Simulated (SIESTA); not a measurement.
Worked example: relaxation of cell and atoms of Sr3Ca (Pm-3m, 4 atoms in the cell) in SIESTA.

Method of the run: SIESTA 5.4.2 with GGA PBEsol, numerical atomic orbitals DZP, PseudoDojo PBEsol standard norm-conserving potentials (rewritten from UPF to PSML).

```xyz
4
Lattice="5.9887 0.0000 0.0000 0.0000 5.9887 0.0000 0.0000 0.0000 5.9887" Properties=species:S:1:pos:R:3 pbc="T T T"
Sr     0.0000     2.9944     2.9944
Sr     2.9944     0.0000     2.9944
Sr     2.9944     2.9944     0.0000
Ca     0.0000     0.0000     0.0000
```

Reference input (self-consistent single point, DFT, GGA PBEsol, numerical atomic orbitals DZP, PseudoDojo PBEsol standard norm-conserving potentials (rewritten from UPF to PSML)): XC.functional = GGA; XC.authors = PBEsol; potentials = PseudoDojo PBEsol standard; PAO.BasisSize = DZP; PAO.EnergyShift = 0.01 Ry; MeshCutoff = 300 Ry; kgrid.MonkhorstPack = 4 4 4; OccupationFunction = MP; OccupationMPOrder = 0; ElectronicTemperature = 136 meV; MaxSCFIterations = 150; SCF.Mixer.Method = Pulay. This run's input differs from it in these lines:

```diff
@@ -44,2 +44,7 @@
 Diag.ParallelOverK           true
+MD.TypeOfRun                 FIRE
+MD.Steps                     40
+MD.MaxForceTol               0.02 eV/Ang
+MD.VariableCell              true
+MD.MaxStressTol              0.05 GPa
 WriteForces                  true
```

The program printed (abridged):

```
        iscf     Eharris(eV)        E_KS(eV)     FreeEng(eV)     dDmax    Ef(eV) dHmax(eV)
   scf:    1    -3832.890110    -3838.197921    -3838.207691  0.686436 -2.714770  2.262073
   scf:    2    -3838.313050    -3838.256016    -3838.266109  0.019904 -2.715220  1.964915
   scf:    3    -3838.547535    -3838.423157    -3838.436437  0.134592 -2.727172  0.366459
   scf:    4    -3838.432489    -3838.429198    -3838.440588  0.032596 -2.746616  0.110033
   scf:    5    -3838.429955    -3838.429602    -3838.441023  0.007628 -2.744321  0.019821
   scf:    6    -3838.429596    -3838.429604    -3838.441047  0.003602 -2.744192  0.011155
   scf:    7    -3838.429660    -3838.429633    -3838.441051  0.001270 -2.744639  0.003575
   scf:    8    -3838.429627    -3838.429630    -3838.441051  0.000115 -2.744542  0.000192
   scf:    9    -3838.429628    -3838.429629    -3838.441051  0.000023 -2.744531  0.000036
   scf:   10    -3838.429630    -3838.429629    -3838.441051  0.000006 -2.744533  0.000002
SCF Convergence by DM+H criterion
max |DM_out - DM_in|         :     0.0000064962
max |H_out - H_in|      (eV) :     0.0000024710
SCF cycle converged after 10 iterations

Using DM_out to compute the final energy and forces

siesta: E_KS(eV) =            -3838.4296

siesta: E_KS - E_eggbox =     -3838.4296

siesta: Atomic forces (eV/Ang):
     1    0.000000   -0.000000   -0.000000
     2   -0.000000    0.000000   -0.000000
     3   -0.000000   -0.000000    0.000000
     4    0.000000    0.000000    0.000000
   Tot   -0.000000   -0.000000   -0.000000
   Max    0.000000
   Res    0.000000    sqrt( Sum f_i^2 / 3N )
   Max    0.000000    constrained

Stress tensor Voigt[x,y,z,yz,xz,xy] (kbar):      -18.26      -18.26      -18.26        0.00        0.00        0.00
(Free)E + p*V (eV/cell)    -3835.9935
   [... lines left out ...]
siesta: Pressure (static):         18.25725869  kBar
siesta: Pressure (total):         18.25725869  kBar
No target stress found, assuming hydrostatic MD.TargetPressure.
Target stress (kBar)
outcell: Cell volume (Ang**3)        :    234.4915
        iscf     Eharris(eV)        E_KS(eV)     FreeEng(eV)     dDmax    Ef(eV) dHmax(eV)
siesta: Pressure (static):         -0.39792036  kBar
siesta: Pressure (total):         -0.39792036  kBar
outcell: Cell volume (Ang**3)        :    234.4915
siesta: FreeEng =     -3838.542127
   [... lines left out ...]
               4px
   4 10.089   1.999   1.557  -0.276   2.011   2.011   2.011   0.258   0.258
              0.258

mulliken: Qtot =       40.000

Mulliken Atomic Populations:
Atom #   charge [q] valence [e]  Species
     1     0.029612    9.970388  Sr
     2     0.029612    9.970388  Sr
     3     0.029612    9.970388  Sr
     4    -0.088837   10.088837  Ca
 Total     0.000000
```

The run converged. 

Summary of the result:
| Quantity | Result |
|---|---|
| Free energy E − TS | -3838.5421 eV |
| Fermi level (on the code's own zero) | -2.66 eV |
| Pressure | -0.04 GPa |
| Final cell | a = 6.1666 Å, b = 6.1666 Å, c = 6.1666 Å, α = 90.00°, β = 90.00°, γ = 90.00° |
| Final volume per atom | 58.62 Å³ |
| Relaxation steps | 15 |

The starting cell comes from a database of computed structures (which also holds hypothetical and non-ambient phases and stackings), without a prior relaxation at this level. The DZP basis generated here has only s and p orbitals on Sr and Ca, while d states take part in the bonding of these metals. The relaxed cell is therefore too large, and its growth from 5.9887 to 6.1666 Å should not be read as PBEsol's own equilibrium: a basis with d orbitals is needed for that.

Cost on one core of a shared machine: roughly 3 min.
